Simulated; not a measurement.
System: Al vacancy in rhombohedral LaAlO3 (charge state -3). Computed with PBE, PAW (plane waves to 420 eV).

120-site cell at the relaxed PBE lattice, the Γ point alone, smearing 0.01 eV, spin-restricted, no finite-size correction. No zero-point or tunnelling terms. Spin-orbit coupling is left out. The charge state is imposed; whether it is stable for some Fermi level was not computed. Forms of the defect that were not tried may lie lower.

Barriers: single points on a 2×2×2 k-point mesh shifted by half a step along c at the bands' geometries (they differ from the bands' own by up to 0.16 eV, and are uncertain by about as much).

The step: one Al atom jumps into the vacancy from a nearby Al site; the atom moves 3.94 Å along (0.34, 0.69, 0.17) of the unit cell; the moving atom starts with neighbours O at 1.83, O at 1.88, O at 1.94, 3 O at 1.95 Å and ends with O at 1.83, O at 1.88, O at 1.94, 3 O at 1.95 Å.

Q: What is the computed migration barrier of this step (PBE, PAW)?

A: 6.58 eV, the same both ways. At the saddle the moving atom has neighbours O at 1.65, O at 1.82, O at 1.93, O at 1.97, O at 2.13 Å. The saddle point's order was not checked.
